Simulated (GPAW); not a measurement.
Input and output of a relaxation of the atoms for HfC (I4mm, 2 atoms in the cell) (GPAW).

Computed with LDA (Perdew-Wang 92), GPAW PAW datasets LDA (gpaw-data 1.0.1) (plane waves; GPAW).

The change in words: one atom moved by 0.15 angstrom; task: single point → relaxation; optimizer: unset → BFGS; fmax: unset → 0.2 eV/Å. Reference geometry:
```yaml
crystal:
  lattice:
    - [0.00000, 2.33160, 2.33160]
    - [2.33160, 0.00000, 2.33160]
    - [2.33160, 2.33160, 0.00000]
  atoms:
    - { symbol: Hf, position: [0.00000, 0.00000, 0.00000] }
    - { symbol: C, position: [0.50000, 0.50000, 0.50000] }
```

Reference input (self-consistent single point, DFT LDA (Perdew-Wang 92), plane waves, GPAW PAW datasets LDA (gpaw-data 1.0.1)): mode = pw; ecut = 900 eV; xc = LDA; kpts = 7 7 7; mesh shift (steps) = 0 0 0; occupations.name = fermi-dirac; occupations.width = 0.1 eV; nbands = -6; convergence.density = 1e-05 e/electron; convergence.energy = 1e-05 eV/electron; symmetry.symmorphic = false; symmetry.tolerance = 0.0005. This run's input differs from it in these lines:

```diff
@@ -1,2 +1,3 @@
 from ase import Atoms
+from ase.optimize import BFGS
 from ase.units import GPa
@@ -8,3 +9,3 @@
                     [2.331600, 2.331600, 0.000000]],
-              scaled_positions=[[0.000000, 0.000000, 0.000000],
+              scaled_positions=[[0.032167, 0.032167, -0.032167],
                                 [0.500000, 0.500000, 0.500000]],
@@ -23,2 +24,8 @@
 
+opt = BFGS(atoms, logfile='-')
+converged = opt.run(fmax=0.2, steps=40)
+print('Relaxation converged:', converged)
+print('Cell:', atoms.cell.cellpar().round(4))
+print(atoms.get_scaled_positions().round(5))
+
 energy = atoms.get_potential_energy()
```

Log, with long lists cut:

```
     iter     time        total  log10-change:
                         energy   eigst   dens
iter:   1 --:--:--   -22.343324
iter:   2 --:--:--   -21.735499   -1.56  -0.85
iter:   3 --:--:--   -20.377455   -0.95  -0.91
iter:   4 --:--:--   -20.372282   -2.32  -1.41
iter:   5 --:--:--   -20.381749   -2.21  -1.53
iter:   6 --:--:--   -20.383309   -3.10  -2.38
iter:   7 --:--:--   -20.379490   -3.73  -2.41
iter:   8 --:--:--   -20.379359   -3.67  -2.69
iter:   9 --:--:--   -20.379272   -5.54  -3.16
iter:  10 --:--:--   -20.379330c  -5.32  -3.38
iter:  11 --:--:--   -20.379261c  -5.20  -3.37
iter:  12 --:--:--   -20.379262c  -7.50c -4.04
iter:  13 --:--:--   -20.379263c  -6.40  -4.16
iter:  14 --:--:--   -20.379259c  -6.83  -4.19
iter:  15 --:--:--   -20.379260c  -8.81c -4.87
iter:  16 --:--:--   -20.379260c -10.18c -5.32c
Converged after 16 iterations.

Dipole moment: (0.000000, 0.000000, -2.398788) |e|*Ang

Energy contributions relative to reference atoms: (reference = -410660.131026)

Kinetic:        +15.863102
Potential:      -16.878020
External:        +0.000000
XC:             -18.945299
Entropy (-ST):   -0.006357
Local:           -0.415863
SIC:             +0.000000
--------------------------
Free energy:    -20.382438
Extrapolated:   -20.379260

Showing only first 2 kpts
 Kpt  Band  Eigenvalues  Occupancy
  0     6     10.80515    0.19444
  0     7     11.09669    0.01160
  0     8     11.82832    0.00001
  0     9     12.68145    0.00000

  1     6      9.94136    1.99671
  1     7     10.45689    1.55603
  1     8     11.41373    0.00049
  1     9     13.22461    0.00000

Fermi level: 10.58230

No gap
   [... lines left out ...]
Atomic positions and initial magnetic moments
Free energy:    -20.410008
Fermi level: 10.54406
No gap
Atomic positions and initial magnetic moments
Free energy:    -20.457591
Fermi level: 10.46952
No gap
   [... lines left out ...]

BFGS:    2 --:--:--      -20.457591        0.140689
Relaxation converged: True
Cell: [ 3.2974  3.2974  3.2974 60.     60.     60.    ]
[[0.01817 0.01817 0.98183]
 [0.51399 0.51399 0.48601]]
Energy (eV): -20.451909
Stress tensor:
     0.081501     0.000000     0.000000
     0.000000     0.081501     0.000000
     0.000000     0.000000     0.080871
Stress (GPa, Voigt): [13.0579 13.0579 12.9569  0.      0.      0.    ]
```

The run converged. GPAW prints stress with tension positive. 

Summary of the result:
| Quantity | Result |
|---|---|
| Free energy E − TS (from the program's reference atoms) | -20.4576 eV |
| Fermi level (on the code's own zero) | 10.47 eV |
| Largest force (vector length) | 0.141 eV/Å |
| Relaxation steps | 2 |

The stress of about 13 GPa is tension: the fixed cell is larger than LDA's equilibrium cell and would shrink if it were relaxed.

The starting cell has typed, rounded lattice constants, without a prior relaxation at this level. Its lattice was rescaled by up to half a per cent. For this run, on top of that: one atom moved by 0.15 angstrom. The cell was held fixed. The loose force threshold stopped the atoms just short of the ideal rock-salt positions, which lie slightly lower in energy, so the small off-centring left at the end is not a property of HfC.

Cost on one core of a shared machine: roughly 40 s.
